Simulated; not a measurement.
```yaml
crystal:
  lattice:
    - [-5.86944, 5.86747, 5.86586]
    - [5.86893, -5.86903, 5.86690]
    - [5.86302, 5.86260, -5.86741]
  atoms:
    - { symbol: Ga, position: [0.00431, 0.25070, 0.74883] }
    - { symbol: Ga, position: [0.99866, 0.49747, 0.49871] }
    - { symbol: Ga, position: [0.98427, 0.73359, 0.24738] }
    - { symbol: Ga, position: [0.23606, 0.98802, 0.75152] }
    - { symbol: Ga, position: [0.99864, 0.01076, 0.99905] }
    - { symbol: Ga, position: [0.23386, 0.24924, 0.48664] }
    - { symbol: Ga, position: [0.25189, 0.50427, 0.25204] }
    - { symbol: Ga, position: [0.50211, 0.76505, 0.74909] }
    - { symbol: Ga, position: [0.26312, 0.75114, 0.00229] }
    - { symbol: Ga, position: [0.51193, 0.99757, 0.49858] }
    - { symbol: Ga, position: [0.49993, 0.24890, 0.26235] }
    - { symbol: Ga, position: [0.75087, 0.48651, 0.73712] }
    - { symbol: Ga, position: [0.49878, 0.51135, 0.01255] }
    - { symbol: Ga, position: [0.74848, 0.74902, 0.50244] }
    - { symbol: Ga, position: [0.75200, 0.00269, 0.25044] }
    - { symbol: Ga, position: [0.76181, 0.25089, 0.99992] }
    - { symbol: As, position: [0.24860, 0.50094, 0.00223] }
    - { symbol: As, position: [0.24868, 0.74649, 0.74855] }
    - { symbol: Sb, position: [0.24821, 0.99664, 0.49807] }
    - { symbol: Sb, position: [0.50153, 0.24994, 0.00426] }
    - { symbol: As, position: [0.24831, 0.25424, 0.24817] }
    - { symbol: Sb, position: [0.49898, 0.50343, 0.74846] }
    - { symbol: As, position: [0.50198, 0.75043, 0.49864] }
    - { symbol: As, position: [0.75202, 0.00433, 0.00162] }
    - { symbol: As, position: [0.50607, 0.00044, 0.25202] }
    - { symbol: As, position: [0.75664, 0.24586, 0.74771] }
    - { symbol: As, position: [0.75153, 0.49935, 0.49788] }
    - { symbol: Sb, position: [0.00169, 0.75041, 0.99897] }
    - { symbol: As, position: [0.74808, 0.75391, 0.25622] }
    - { symbol: As, position: [0.99455, 0.99997, 0.74846] }
    - { symbol: As, position: [0.99472, 0.25021, 0.49803] }
    - { symbol: As, position: [0.00171, 0.49625, 0.25174] }
```

The mixing enthalpy is taken against the end members in the zinc blende type, relaxed in the same cell and mesh.

Level of theory: PBE (plane waves to 420 eV, PAW). Spin–orbit coupling is left out; with elements this heavy it can move edges by tenths of an eV. Its k-point mesh 3×3×3, Fermi–Dirac width 0.01 eV.

Task: Give the composition and order of this alloy cell, and its volume, bond lengths, mixing enthalpy and gap.

Result: A 32-atom cell of Ga(As,Sb) started in the zinc blende structure, site fractions As 0.750, Sb 0.250, short-range order -0.06 in the first shell of the mixed sites (0 is random, a negative value favours unlike neighbours), space group P1 at the end.
- volume per atom: 25.23 Å³
- As–Ga bonds: 2.506 Å on average, from 2.474 to 2.536 (48)
- Ga–Sb bonds: 2.648 Å on average, from 2.630 to 2.675 (16)
- mixing enthalpy per site of the mixed sublattice: 34 meV
- departure of the mean lattice parameter from Vegard's line: under 0.15 %, inside the noise of the relaxations
- PBE gap over the mesh and listed points off it: 0.07 eV. This is no ordinary band gap: PBE puts the s-like conduction state at Γ below the p-like valence top, so the bands are inverted and the 0.07 eV only separates p-like states split by the alloy's disorder. The real alloy is a semiconductor with a much wider gap.
